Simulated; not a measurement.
System: NiAs-type CoSb. Method: PBEsol-D3(BJ) (PAW).

Numerical settings: plane-wave cutoff 520 eV, 18×18×12 k mesh (along the axes of the cell as run), Fermi–Dirac smearing 0.05 eV, no spin polarisation, scalar-relativistic PAW data made under PBE.

Energies at three volumes about the minimum:

```
V (Å³/atom)  E − E_lowest (meV/atom)
-----------  -----------------------
15.371                          3.37
15.685                          0.00
15.999                          3.16
```

Fit a parabola by hand: where is the minimum, and what is the bulk modulus?

Slopes: (0.00 − 3.37)/(15.685 − 15.371) = -10.732 and (3.16 − 0.00)/(15.999 − 15.685) = 10.064 meV/Å³. Curvature E″ = 2 × (10.064 − (-10.732))/(15.999 − 15.371) = 66.229 meV/Å⁶. From the middle of the first interval, the slope vanishes at V0 = 15.5280 − (-10.732)/66.229 = 15.690 Å³/atom. B = V0 E″ = 15.690 × 66.229 meV/Å³ × 0.1602 GPa per meV/Å³ = 166 GPa. The full Birch–Murnaghan fit to all volumes gives V0 = 15.684 Å³/atom and B0 = 167 GPa.

Shape and atoms are relaxed at each volume.

Note: the bulk modulus comes from volumes at which shape and atoms were relaxed.
